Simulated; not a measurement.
zinc blende InSb, (001) cell, strained to Sn (held in plane at the lattice of Sn): strain +0.38 and +0.38 % in plane, -0.54 % along the normal after relaxing.

```
CELL_PARAMETERS angstrom
      4.71039     0.00000     0.00000
      0.00000     4.71039     0.00000
      0.00000     0.00000     6.60015
ATOMIC_POSITIONS crystal
  In 0.00000 0.00000 0.00000
  Sb 0.50000 0.00000 0.25000
  In 0.50000 0.50000 0.50000
  Sb 0.00000 0.50000 0.75000
```

Methods: PBE (plane waves to 420 eV, PAW); HSE06 (plane waves to 420 eV, PAW). Geometries and values that name no level are of the first. Spin–orbit coupling is left out; with elements this heavy it can move edges by tenths of an eV. Its k-point mesh 7×7×5, Fermi–Dirac width 0.01 eV. HSE06 ran on meshes of its own (4×4×3); its edges and gaps are taken over the mesh and over extra points off it, mostly where PBE has its edges.

All levels ran on one geometry.

```
level   mesh    gap (eV)  valence edge over the mean potential (eV)  conduction edge (eV)
-----  -----  ----------  -----------------------------------------  --------------------
PBE    7×7×5  under 0.05                                          –                     –
HSE06  4×4×3  under 0.05                                          –                     –
```
